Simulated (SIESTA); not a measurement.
Input and output of a self-consistent single point for Ba (P-1, 2 atoms in the cell) (SIESTA).

Level of theory: SIESTA with GGA PBEsol, numerical atomic orbitals DZP, PseudoDojo PBEsol standard norm-conserving potentials (rewritten from UPF to PSML).

The change in words: atoms moved at random. Reference geometry (Cmcm, not barium's ambient bcc phase):
```
CELL_PARAMETERS angstrom
      2.15649    -3.91208     0.00000
      2.15649     3.91208     0.00000
      0.00000     0.00000     7.26927
ATOMIC_POSITIONS crystal
  Ba 0.64960 0.35040 0.75000
  Ba 0.35040 0.64960 0.25000
```

Reference input (self-consistent single point, DFT, GGA PBEsol, numerical atomic orbitals DZP, PseudoDojo PBEsol standard norm-conserving potentials (rewritten from UPF to PSML)): XC.functional = GGA; XC.authors = PBEsol; potentials = PseudoDojo PBEsol standard; PAO.BasisSize = DZP; PAO.EnergyShift = 0.01 Ry; MeshCutoff = 350 Ry; kgrid.MonkhorstPack = 6 6 3; OccupationFunction = MP; OccupationMPOrder = 0; ElectronicTemperature = 3156.43 K; MaxSCFIterations = 150; SCF.Mixer.Method = Broyden. This run's input differs from it in these lines:

```diff
@@ -17,4 +17,4 @@
 %block AtomicCoordinatesAndAtomicSpecies
-     0.649600000    0.350400000    0.750000000  1
-     0.350400000    0.649600000    0.250000000  1
+     0.651718000    0.346838000    0.747630000  1
+     0.348282000    0.653162000    0.252370000  1
 %endblock AtomicCoordinatesAndAtomicSpecies
```

Output, abridged:

```
        iscf     Eharris(eV)        E_KS(eV)     FreeEng(eV)     dDmax    Ef(eV) dHmax(eV)
   scf:    1    -1513.668379    -1519.891741    -1519.976704  0.654716 -2.484863  1.823173
   scf:    2    -1519.957316    -1519.924795    -1520.010178  0.025283 -2.495872  1.589696
   scf:    3    -1520.102480    -1520.024074    -1520.111577  0.150645 -2.563496  0.041169
   scf:    4    -1520.024574    -1520.024353    -1520.111902  0.004155 -2.565701  0.024493
   scf:    5    -1520.024556    -1520.024514    -1520.112073  0.004812 -2.567143  0.003912
   [... 4 lines left out ...]
   scf:   10    -1520.024527    -1520.024526    -1520.112082  0.000273 -2.569611  0.001157
   scf:   11    -1520.024526    -1520.024526    -1520.112082  0.000208 -2.569963  0.000771
   scf:   12    -1520.024526    -1520.024526    -1520.112082  0.000144 -2.570200  0.000514
   scf:   13    -1520.024525    -1520.024525    -1520.112082  0.000089 -2.570344  0.000385
SCF Convergence by DM+H criterion
max |DM_out - DM_in|         :     0.0000889891
max |H_out - H_in|      (eV) :     0.0003848329
SCF cycle converged after 13 iterations

Using DM_out to compute the final energy and forces

siesta: E_KS(eV) =            -1520.0245

siesta: E_KS - E_eggbox =     -1520.0245

siesta: Atomic forces (eV/Ang):
     1    0.003423   -0.069938    0.149025
     2   -0.003423    0.069938   -0.149025
   Tot   -0.000000   -0.000000    0.000000
   Max    0.149025
   Res    0.095064    sqrt( Sum f_i^2 / 3N )
   Max    0.149025    constrained

Stress tensor Voigt[x,y,z,yz,xz,xy] (kbar):      -62.83      -58.32      -56.79        0.01       -0.01       -0.14
(Free)E + p*V (eV/cell)    -1515.5715
Target enthalpy (eV/cell)    -1520.1121

siesta: Program's energy decomposition (eV):
siesta: FreeEng =     -1520.112082

   [... lines left out ...]
siesta:    -0.039214   -0.000084   -0.000006
siesta:    -0.000084   -0.036399    0.000009
siesta:    -0.000006    0.000009   -0.035448

siesta: Cell volume =        122.652117 Ang**3

siesta: Pressure (static):
siesta:                Solid            Molecule  Units
siesta:           0.00040320          0.00038238  Ry/Bohr**3
siesta:           0.03702037          0.03510893  eV/Ang**3
siesta:          59.31317415         56.25070541  kBar
```

The run converged in 13 iterations. Against the reference run the free energy hardly moves (within 1 meV/atom), the pressure moves little (5.91 to 5.93 GPa) and the largest force goes from 0.103 to 0.165 eV/Å.

The starting cell comes from a database of computed structures (which also holds hypothetical and non-ambient phases and stackings), without a prior relaxation at this level. Its lattice was rescaled by a random factor within 2.5 % of one. For this run, on top of that: atoms moved at random. The DZP basis generated here has only s and p orbitals (9 per atom) and lacks barium's 5d, which takes part in its bonding, so the pressure and forces shouldn't be taken as those of real barium. With a pressure of about 6 GPa the cell is away from its equilibrium volume at this level.
